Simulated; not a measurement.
H on the 1x1 (100) surface of rock-salt ZrC (cut with top plane C + Zr), one in a 2x2 cell, energies for each (44.3 Å²). Energies are against ½ H2(g), without zero-point or thermal terms; each row is named by its start.

Host crystal: rock-salt ZrC, a metal or without a clear band gap (PBE).

The numbers are results of PBE (plane waves to 420 eV, PAW), not measurements.

Model: 33-atom slab, 7.0 Å thick at the start under the adsorbate (thin: gaps and levels are the slab's own), 4x4x1 mesh, Fermi-Dirac 0.1 eV, dipole correction, 16 atoms held, the rest relaxed; each run with such symmetry as its start has; no spin, no spin-orbit, no U, no dispersion correction.

A negative adsorption energy means that the adsorbate is more stable on the surface than in its reference. Starts that drift may end in the same place. Heights count from the host atoms within 0.3 Å of the top one.

| starting site | E_ads (eV) | height (Å) | nearest host atom (Å) | bonded to | Δ work function (eV) | lateral drift (Å) |
|---|---|---|---|---|---|---|
| top C | -0.56 | 1.22 | C 1.13 | C | -0.59 | 0.0 |
| top Zr | 1.44 | 2.09 | Zr 1.95 | Zr | 1.46 | 0.0 |
| hollow C-C-Zr-Zr | 0.68 | (withheld) | C 1.86 | 2 Zr | -0.16 | 0.0 |
| bridge C-Zr (span 2.4 Å) | -0.56 | 1.21 | C 1.13 | C | -0.58 | 1.0 |

**Question.** What belongs in the gaps?

**Answer.** 
- hollow C-C-Zr-Zr, height (Å): 0.90
